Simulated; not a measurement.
**A computed series for WSe2: response to strain**

Base system: WSe2 (space group P6_3/mmc, No. 194; layered, stacked along the Cartesian z axis).

```
CELL_PARAMETERS angstrom
      3.27904     0.00000     0.00000
     -1.63952     2.83973     0.00000
      0.00000     0.00000    12.78623
ATOMIC_POSITIONS crystal
  W  0.66667 0.33333 0.75000
  W  0.33333 0.66667 0.25000
  Se 0.66667 0.33333 0.38172
  Se 0.33333 0.66667 0.88172
  Se 0.33333 0.66667 0.61828
  Se 0.66667 0.33333 0.11828
```

Cartesian axes are those of the cell as printed.

Strains are applied to the cell and any free atomic positions relax.

Level of theory: PBE-D3(BJ) (PAW, no spin-orbit coupling).

Notes on the quantities. energy relative to the base: free energy F.

| uniaxial strain ε_xx (%) | energy relative to the base (meV/atom) |
|---|---|
| -3 | 12.3 |
| -2.4 | 7.7 |
| -1.8 | 4.3 |
| -1.2 | ? |
| -0.6 | 0.5 |
| 0 | 0.0 |

Fit ΔE = Aε² + Bε³ (ε in %) to the rows shown and predict the withheld row.

Least squares on the printed values gives A = 1.25 and B = -0.037 meV/atom (largest residual 0.0 meV/atom); this predicts 1.9 meV/atom, and the run gives 1.9 meV/atom, in agreement.

Stability against distortions was not tested.
